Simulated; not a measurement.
# (Zn,Cd)GeP2: CdZn3Ge4P8

A 16-atom cell of (Zn,Cd)GeP2 started in the chalcopyrite structure, site fractions Zn 0.750, Cd 0.250, short-range order -0.33 among the nearest mixed sites of the first mixed sublattice (0 is random, a negative value favours unlike neighbours), space group P-4 at the end, an ordered arrangement that its symmetry holds.

Method: PBE (plane waves to 420 eV, PAW). Scalar-relativistic, without spin–orbit coupling; PBE gaps are too small against experiment. Its k-point mesh 4×4×2, Fermi–Dirac width 0.01 eV.

- volume per atom: 21.15 Å³
- Ge–P bonds (within 1.22 times the sum of covalent radii): 2.362 Å on average, from 2.358 to 2.368 (16)
- P–Zn bonds (within 1.22 times the sum of covalent radii): 2.400 Å on average, from 2.395 to 2.408 (12)
- Cd–P bonds (within 1.22 times the sum of covalent radii): 2.523 Å on average, from 2.523 to 2.523 (4)
- PBE gap over the mesh and listed points off it: 0.96 eV

```yaml
crystal:
  lattice:
    - [5.57035, 0.00000, 0.00000]
    - [0.00000, 5.57035, 0.00000]
    - [0.00000, 0.00000, 10.90371]
  atoms:
    - { symbol: Cd, position: [0.00000, 0.00000, 0.00000] }
    - { symbol: Zn, position: [0.50000, 0.50000, 0.50000] }
    - { symbol: Zn, position: [0.00000, 0.50000, 0.25456] }
    - { symbol: Zn, position: [0.50000, 0.00000, 0.74544] }
    - { symbol: Ge, position: [0.00000, 0.00000, 0.50000] }
    - { symbol: Ge, position: [0.50000, 0.50000, 0.00000] }
    - { symbol: Ge, position: [0.50000, 0.00000, 0.25350] }
    - { symbol: Ge, position: [0.00000, 0.50000, 0.74650] }
    - { symbol: P, position: [0.24356, 0.24883, 0.62311] }
    - { symbol: P, position: [0.73497, 0.73900, 0.13208] }
    - { symbol: P, position: [0.73900, 0.26503, 0.86792] }
    - { symbol: P, position: [0.24883, 0.75644, 0.37689] }
    - { symbol: P, position: [0.26503, 0.26100, 0.13208] }
    - { symbol: P, position: [0.75644, 0.75117, 0.62311] }
    - { symbol: P, position: [0.75117, 0.24356, 0.37689] }
    - { symbol: P, position: [0.26100, 0.73497, 0.86792] }
```
